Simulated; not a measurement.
Take MoSe₂ in the 2H-MoS2 type structure (space group P6_3/mmc, No. 194; a = 3.228 Å, c = 12.347 Å; layered, stacked along the Cartesian z axis) as the base.

Modification: the layers are restacked (two layers a cell, second shifted by a/√3 one way, start P-6m2; a/√3 is a third of the long diagonal of a hexagonal layer's cell, and shifts in brackets are in units of the in-plane vectors) and relaxed.

Levels (PAW): PBEsol-D3(BJ) (420 eV, spin-orbit coupling left out); r2SCAN (500 eV, without spin-orbit coupling); HSE06 (420 eV, no spin-orbit coupling).

At the geometry relaxed with PBEsol-D3(BJ), these levels gave the following band gaps, in shuffled order: (a) 0.67 eV, (b) 1.00 eV, (c) 0.53 eV.

Question: Match each gap to its level.

Answer: (a) r2SCAN; (b) HSE06; (c) PBEsol-D3(BJ).

Single points use the geometry relaxed with PBEsol-D3(BJ). HSE06 was sampled on its mesh, a few special points and the semilocal edge points, so its gap is an upper bound. Stability against distortions was not tested.
